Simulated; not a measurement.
The reference is CaSe in the rock salt structure (space group Fm-3m, No. 225; a = 5.958 Å). Axes: x, y, z lie along the cube axes.

Structures relaxed with PBE/PAW, no spin-orbit coupling.

Base:

Simulated powder pattern, Co Kα, λ = 1.79026 Å (kinematic, ideal powder, no thermal factors, no anomalous dispersion; the 8 strongest lines at most, above 2 %, up to 2θ = 90°):

```csv
2θ (°),I/Imax (%),hkl
30.17,18,(111)
34.97,100,(200)
50.29,70,(220)
59.77,8.8,(311)
62.73,24,(222)
73.88,11,(400)
81.82,4.2,(331)
84.43,32,(420)
```

Now apply this change: tensile biaxial strain of 2.00 % in the plane normal to [001], as in epitaxy on a mismatched substrate; the out-of-plane cell vector and the atoms relax.

**Question.** Where do the lines fall after the change?

**Answer.** 
Simulated powder pattern, Co Kα, λ = 1.79026 Å (kinematic, ideal powder, no thermal factors, no anomalous dispersion; the 8 strongest lines at most, above 2 %, up to 2θ = 90°):

```csv
2θ (°),I/Imax (%),hkl
29.84,26,(111)
34.27,100,(200)
35.24,46,(002)
49.24,35,(220)
49.97,68,(202)
61.99,35,(222)
82.41,16,(420)
82.96,16,(402)
```

The indices refer to the base's conventional cell; one index is shown for lines that coincide. The space group is now I4/mmm (No. 139).

Stability against distortions was not tested.
